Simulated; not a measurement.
Consider MoSe$_{2}$ in the 2H-MoS2 type structure (space group P6_3/mmc, No. 194; a = 3.305 Å, c = 13.091 Å; layered, stacked along the Cartesian z axis).

Calculations: r2SCAN+rVV10, spin-orbit coupling left out, earlier PAW set.

One change was made to it. Results:

```tsv
quantity	base	after
volume per atom	20.64 Å³	17.34 Å³
c/a ratio	3.961	3.744
band gap	0.98 eV	0.39 eV
```

Problem. Which change produced these results?
A. pressure 7 GPa
B. pressure −1 GPa
C. pressure 15 GPa
D. pressure 30 GPa

Solution. C, pressure 15 GPa. For comparison, the band gap in the other runs: pressure 30 GPa gives zero; pressure 7 GPa gives 0.63 eV; pressure −1 GPa gives 1.10 eV.

Load acts through the strain it causes; cell and atoms are relaxed under it. No phonon test of stability was made. No other phases were tried under pressure. All final runs are without spin polarisation. Gaps under 0.05 eV, about the width of the smearing, are given as zero. The zero or small gap of MoSe2 under pressure 30 GPa can change with the level of theory.
